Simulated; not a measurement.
Consider Be in the hcp (Mg type) structure (space group P6_3/mmc, No. 194; relaxed with 0.1 eV smearing).

```xyz
2
Lattice="2.2627 0.0000 0.0000 -1.1314 1.9596 0.0000 0.0000 0.0000 3.5664" Properties=species:S:1:pos:R:3 pbc="T T T"
Be     1.1314     0.6532     2.6748
Be     0.0000     1.3064     0.8916
```

Cartesian axes are those of the cell as printed.

Computed with plane-wave PAW DFT at the PBE level (unnamed code 420 eV), no spin-orbit coupling.

Perturbation: tensor shear ε_xz = +2.00 % (engineering shear γ = 0.0400), atoms relaxed at fixed cell.

Predict the stress tensor and what it implies for the stiffness.

Stress of the strained cell less that of the base (GPa, compression positive):
```
   -0.1     0.0    -6.6
    0.0     0.0     0.0
   -6.6     0.0     0.5
```

Then −Δσ/γ with γ = 2ε = 0.0400 gives secant stiffness values (nonlinear terms included at this strain): C55 ≈ 165 GPa.

As a check, the harmonic strain energy −½ V₀ Δσ:ε is 6.5 meV/atom; the computed energy rise is 6.5 meV/atom.

Whether these cells are dynamically stable was not tested.
